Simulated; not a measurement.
CsCl-type TiRu was calculated with PBE-D3(BJ) (PAW).

Numerical settings: plane-wave cutoff 500 eV, no spin polarisation, scalar-relativistic PAW data made under PBE.

Computed at the level's own relaxed cell.

What does this level give for the volume per atom and equilibrium lattice constant a?


volume per atom: 14.14 Å³/atom
equilibrium lattice constant a: 3.046 Å

The computed numbers hold no vibrational or temperature effects.

It cost around 17 core-seconds (rough) of CPU time.
